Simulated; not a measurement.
We consider antifluorite Li₂Te, described by r²SCAN+SOC (PAW).

Run with plane-wave cutoff 560 eV, 10×10×10 k mesh, Fermi–Dirac smearing 0.01 eV, PAW data made under PBE.

Results at a series of volumes:

```
V (Å³/atom)  E − E_lowest (meV/atom)  P (GPa)
-----------  -----------------------  -------
21.637                          7.64    1.865
22.097                          3.29    1.181
22.557                          0.80    0.562
23.018                          0.00    0.001
23.478                          0.74   -0.507
23.938                          2.87   -0.968
24.399                          6.27   -1.386
```

Task: Estimate the bulk modulus and its pressure derivative from these points.

Result: V0 = 23.018 Å³/atom, B0 = 26.7 GPa, B′ = 3.9 (fit to the energies at full precision).

Measured, for comparison: equilibrium volume per atom 23.06 Å³/atom (temperature not stated, no zero-point or thermal correction; as tabulated in Syrotyuk et al. (2015), arXiv:1510.06546). Computed less measured: equilibrium volume per atom -0.2 %. A static lattice is as a rule a little smaller and stiffer than an uncorrected measurement, which can account for part of this in the equilibrium volume per atom.

Static lattice: no zero-point or thermal effects.

Computing time: very roughly 10 core-minutes.
